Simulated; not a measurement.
Starting geometry of a relaxation of a model of amorphous silicon nitride (Si36N48), as a machine-learned potential (CHGNet) left it. It is a model cell: composition and starting density were chosen by hand, and all elements were melted together.

```yaml
crystal:
  lattice:
    - [9.91599, 0.00000, 0.00000]
    - [0.00000, 9.91599, 0.00000]
    - [0.00000, 0.00000, 9.91599]
  atoms:
    - { symbol: Si, position: [0.51448, 0.67090, 0.20331] }
    - { symbol: Si, position: [0.20394, 0.97835, 0.41475] }
    - { symbol: Si, position: [0.32397, 0.14060, 0.85107] }
    - { symbol: Si, position: [0.07927, 0.76172, 0.01419] }
    - { symbol: Si, position: [0.86944, 0.94239, 0.41328] }
    - { symbol: Si, position: [0.71268, 0.12669, 0.59329] }
    - { symbol: Si, position: [0.25408, 0.15347, 0.62557] }
    - { symbol: Si, position: [0.67675, 0.43310, 0.72737] }
    - { symbol: Si, position: [0.16439, 0.02854, 0.06376] }
    - { symbol: Si, position: [0.66307, 0.14482, 0.83964] }
    - { symbol: Si, position: [0.93110, 0.23869, 0.00396] }
    - { symbol: Si, position: [0.76493, 0.20655, 0.31267] }
    - { symbol: Si, position: [0.56468, 0.49033, 0.94499] }
    - { symbol: Si, position: [0.83648, 0.71188, 0.65646] }
    - { symbol: Si, position: [0.48637, 0.15922, 0.36515] }
    - { symbol: Si, position: [0.35806, 0.44708, 0.68243] }
    - { symbol: Si, position: [0.11993, 0.62758, 0.75519] }
    - { symbol: Si, position: [0.77473, 0.54099, 0.24801] }
    - { symbol: Si, position: [0.65702, 0.69569, 0.48650] }
    - { symbol: Si, position: [0.08252, 0.34657, 0.75461] }
    - { symbol: Si, position: [0.30465, 0.86981, 0.81289] }
    - { symbol: Si, position: [0.83976, 0.00100, 0.08470] }
    - { symbol: Si, position: [0.91881, 0.50060, 0.53765] }
    - { symbol: Si, position: [0.60146, 0.84991, 0.73462] }
    - { symbol: Si, position: [0.23550, 0.54402, 0.20515] }
    - { symbol: Si, position: [0.90156, 0.49324, 0.97218] }
    - { symbol: Si, position: [0.98727, 0.19520, 0.50352] }
    - { symbol: Si, position: [0.31216, 0.40333, 0.43681] }
    - { symbol: Si, position: [0.34804, 0.71777, 0.55858] }
    - { symbol: Si, position: [0.54074, 0.81722, 0.01251] }
    - { symbol: Si, position: [0.79928, 0.75821, 0.98826] }
    - { symbol: Si, position: [0.51591, 0.40407, 0.22699] }
    - { symbol: Si, position: [0.14751, 0.80507, 0.29791] }
    - { symbol: Si, position: [0.99935, 0.39413, 0.27998] }
    - { symbol: Si, position: [0.45131, 0.20034, 0.05204] }
    - { symbol: Si, position: [0.39973, 0.97050, 0.24020] }
    - { symbol: N, position: [0.45759, 0.82833, 0.16868] }
    - { symbol: N, position: [0.14266, 0.11409, 0.50169] }
    - { symbol: N, position: [0.74354, 0.55082, 0.59437] }
    - { symbol: N, position: [0.91074, 0.52548, 0.36241] }
    - { symbol: N, position: [0.69467, 0.88394, 0.03659] }
    - { symbol: N, position: [0.52680, 0.76105, 0.58815] }
    - { symbol: N, position: [0.70338, 0.26176, 0.70605] }
    - { symbol: N, position: [0.79057, 0.80520, 0.51028] }
    - { symbol: N, position: [0.49581, 0.16728, 0.88904] }
    - { symbol: N, position: [0.64182, 0.16963, 0.43927] }
    - { symbol: N, position: [0.65210, 0.01559, 0.71393] }
    - { symbol: N, position: [0.42201, 0.31514, 0.33774] }
    - { symbol: N, position: [0.77880, 0.14327, 0.97551] }
    - { symbol: N, position: [0.69084, 0.37742, 0.25643] }
    - { symbol: N, position: [0.33783, 0.30118, 0.58155] }
    - { symbol: N, position: [0.54475, 0.64006, 0.03235] }
    - { symbol: N, position: [0.20152, 0.47521, 0.75780] }
    - { symbol: N, position: [0.82397, 0.60895, 0.09002] }
    - { symbol: N, position: [0.25117, 0.74033, 0.71135] }
    - { symbol: N, position: [0.73220, 0.47390, 0.88782] }
    - { symbol: N, position: [0.32171, 0.01883, 0.72212] }
    - { symbol: N, position: [0.93597, 0.85141, 0.03901] }
    - { symbol: N, position: [0.75229, 0.76046, 0.79940] }
    - { symbol: N, position: [0.64576, 0.64756, 0.31927] }
    - { symbol: N, position: [0.38502, 0.02645, 0.40838] }
    - { symbol: N, position: [0.49246, 0.37111, 0.05868] }
    - { symbol: N, position: [0.17200, 0.42992, 0.32064] }
    - { symbol: N, position: [0.99451, 0.34916, 0.59546] }
    - { symbol: N, position: [0.47323, 0.84577, 0.85757] }
    - { symbol: N, position: [0.17979, 0.20737, 0.77262] }
    - { symbol: N, position: [0.93263, 0.25231, 0.35049] }
    - { symbol: N, position: [0.50608, 0.46900, 0.77509] }
    - { symbol: N, position: [0.03387, 0.62931, 0.91086] }
    - { symbol: N, position: [0.79966, 0.03053, 0.26382] }
    - { symbol: N, position: [0.35416, 0.54480, 0.53402] }
    - { symbol: N, position: [0.40203, 0.55117, 0.24739] }
    - { symbol: N, position: [0.14397, 0.68778, 0.17108] }
    - { symbol: N, position: [0.03140, 0.89459, 0.38159] }
    - { symbol: N, position: [0.00856, 0.09768, 0.06423] }
    - { symbol: N, position: [0.26033, 0.79867, 0.43152] }
    - { symbol: N, position: [0.87104, 0.07127, 0.53951] }
    - { symbol: N, position: [0.98924, 0.63227, 0.63536] }
    - { symbol: N, position: [0.21953, 0.96025, 0.22261] }
    - { symbol: N, position: [0.95019, 0.38271, 0.11418] }
    - { symbol: N, position: [0.28493, 0.14508, 0.02011] }
    - { symbol: N, position: [0.49801, 0.10721, 0.19112] }
    - { symbol: N, position: [0.96774, 0.35118, 0.87751] }
    - { symbol: N, position: [0.19615, 0.88273, 0.95502] }
```

Method: PBE, scalar-relativistic without spin-orbit coupling (plane waves to 420 eV, PAW). Sampling: the zone centre alone; Fermi-Dirac width 0.02 eV; no spin polarisation. The cell is held.

Cut-offs for bonds: Si-Si 2.60 Å, Si-N 2.16 Å, N-N 1.70 Å. Two cations that share two anions don't count as bonded, nor two that share one unless they lie closer than Si-Si 2.38 Å.

Task: What does the relaxation do?

Result: The energy falls by 7 meV/atom in 6 steps, and the largest force component goes from 1.99 to 0.006 eV/Å. Self-consistency was reached. Stress components of up to 3.7 GPa stay. Mean coordination at one set of cut-offs (metal atoms count anions alone where O, N, F or Cl are present): Si 4.06 to 4.06, N 3.04 to 3.04. A later run seeded with moments lost them.

Task: Which 6 atoms move most, and how (Å, apart from the cell's own change and a common shift)?

Result: 
```json
[
 {"atom": "Si25", "dx": "-0.01", "dy": "0.08", "dz": "0.18"},
 {"atom": "Si33", "dx": "-0.06", "dy": "-0.06", "dz": "-0.01"},
 {"atom": "N76", "dx": "0.02", "dy": "-0.03", "dz": "-0.08"},
 {"atom": "N69", "dx": "-0.04", "dy": "0.05", "dz": "-0.05"},
 {"atom": "Si2", "dx": "0.03", "dy": "0.05", "dz": "-0.03"},
 {"atom": "N64", "dx": "0.06", "dy": "-0.01", "dz": "-0.03"}
]
```
